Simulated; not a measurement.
Take Mg2Sn (space group Fm-3m, No. 225; a = 6.746 Å) as the base.

Now apply this change: cell and atoms relaxed at a pressure of 4.2 GPa.

Levels (PAW): PBEsol (420 eV, no spin-orbit coupling); r2SCAN (500 eV, no spin-orbit coupling); HSE06 (420 eV, no SOC).

At the geometry relaxed with PBEsol, these levels gave the following band gaps, in shuffled order: (a) 0.37 eV, (b) 0.33 eV, (c) zero.

Task: Match each gap to its level.

Result: (a) HSE06; (b) r2SCAN; (c) PBEsol.

Single points use the geometry relaxed with PBEsol. HSE06 gaps are upper bounds (no full band path). Load acts through the strain it causes; cell and atoms are relaxed under it. Stability against distortions was not tested. Gaps under 0.05 eV, about the width of the smearing, are given as zero.
